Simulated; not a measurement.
**CdTe (R3m): band-edge transport data**

Data:

```yaml
crystal:
  lattice:
    - [0.02752, 3.26259, 3.26259]
    - [3.26259, 0.02752, 3.26259]
    - [3.26259, 3.26259, 0.02752]
  atoms:
    - { symbol: Cd, position: [0.00084, 0.00084, 0.00084] }
    - { symbol: Te, position: [0.24916, 0.24916, 0.24916] }
```

The numbers are results of PBE with spin-orbit coupling, rigid bands (plane waves, PAW), not measurements. Condition of this run: uniaxial stress along [111] of -0.5 GPa (compression positive) (the target of the relaxation). Geometry: cell and atoms relaxed with PBEsol, then loaded as said.

The band gap is 0.46 eV. The electron conductivity mass (300 K, dilute) is 0.064 mₑ and the hole conductivity mass (300 K, dilute) comes out as 0.49 mₑ. The effective density of states N_c (300 K) is 3.5e17 cm⁻³ and the effective density of states N_v (300 K) comes out as 9.3e18 cm⁻³. The density-of-states mass, electrons is 0.058 mₑ and the density-of-states mass, holes is 0.51 mₑ. The Seebeck coefficient, n-type 1e19 cm⁻³, 300 K is -48 μV/K, the Seebeck coefficient, p-type 1e19 cm⁻³, 300 K comes out as 254 μV/K and the best p-type power factor at 300 K for τ = 10 fs (best axis; densities from 1e16 to 1e21 cm⁻³ tried, whether or not they can be reached) is 5.2 μW/(cm·K²) at 1e20 cm⁻³.

Rigid bands; masses and Seebeck coefficients take one relaxation time τ for all states and one kind of carrier; polarons and phonon drag are left out. Geometry: cell and atoms relaxed with PBEsol.
